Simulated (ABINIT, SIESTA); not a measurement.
An ABINIT input for a self-consistent single point of Co (Fm-3m, 1 atom in the cell) (DFT, LDA (PW92), plane waves, norm-conserving pseudopotentials (PseudoDojo nc-sr-04 LDA standard)):

```
# Co, PseudoDojo nc-sr-04 LDA standard
pp_dirpath "./"
pseudos "Co.upf"
acell 3*1.0
rprim
         0.0000000000    3.2880610959    3.2880610959
         3.2880610959    0.0000000000    3.2880610959
         3.2880610959    3.2880610959    0.0000000000
natom 1
ntypat 1
znucl 27
typat 1
xred    0.0000000000    0.0000000000    0.0000000000
ecut 96 Ry
nsppol 2
spinat 0 0 3
occopt 3
tsmear 0.00367493
nband 15
kptopt 1
ngkpt 13 13 13
nshiftk 1
shiftk 0 0 0
nstep 60
tolvrs 1.0e-10
prtwf 0
prtden 0
prtvol 1
```

### Question
Translate this input to SIESTA.

### Answer
One input that does it (others would too):

```
# files in the folder: Co.psml (PseudoDojo LDA standard)
SystemName  Co
SystemLabel siesta

NumberOfAtoms                1
NumberOfSpecies              1
%block ChemicalSpeciesLabel
  1 27 Co
%endblock ChemicalSpeciesLabel
LatticeConstant              1.0 Ang
%block LatticeVectors
     0.000000000    1.739967000    1.739967000
     1.739967000    0.000000000    1.739967000
     1.739967000    1.739967000    0.000000000
%endblock LatticeVectors
AtomicCoordinatesFormat      Ang
%block AtomicCoordinatesAndAtomicSpecies
     0.000000000    0.000000000    0.000000000  1
%endblock AtomicCoordinatesAndAtomicSpecies

XC.functional                LDA
XC.authors                   PW92
PAO.BasisSize                TZP
PAO.EnergyShift              0.01 Ry
MeshCutoff                   400 Ry
%block kgrid.MonkhorstPack
   13   0   0  0.0
    0  13   0  0.0
    0   0  13  0.0
%endblock kgrid.MonkhorstPack
OccupationFunction           FD
ElectronicTemperature        100.0 meV
Spin                         polarized
%block DM.InitSpin
  1 +3.00
%endblock DM.InitSpin

MaxSCFIterations             150
SCF.Mixer.Method             Broyden
SCF.Mixer.Weight             0.1
SCF.Mixer.History            8
SCF.DM.Tolerance             1.0E-04
Diag.ParallelOverK           true
WriteForces                  true
Charge.Mulliken              end
```

Basis settings and potentials, where a program has them, do not carry over. This input uses DFT, LDA PW92, numerical atomic orbitals TZP, PseudoDojo LDA standard norm-conserving potentials (rewritten from UPF to PSML). LDA parametrisations can differ slightly between programs. Both were run: pressure -11.32 GPa in ABINIT and -17.98 in SIESTA; size of the net moment 1.59 μB/atom in ABINIT and 1.59 in SIESTA.

On SIESTA: the starting cell comes from a database of computed structures (which also holds hypothetical and non-ambient phases and stackings), without a prior relaxation at this level. Its lattice was rescaled by a random factor within 2.5 % of one. With one magnetic atom in the cell only a parallel order is possible. Values carry the incompleteness of an atom-centred basis. With a pressure of about -18 GPa the cell is away from its equilibrium volume at this level.

On ABINIT: the starting cell comes from a database of computed structures (which also holds hypothetical and non-ambient phases and stackings), without a prior relaxation at this level. Its lattice was rescaled by a random factor within 2.5 % of one. With one magnetic atom in the cell only a parallel order is possible. With a pressure of about -11 GPa the cell is away from its equilibrium volume at this level.
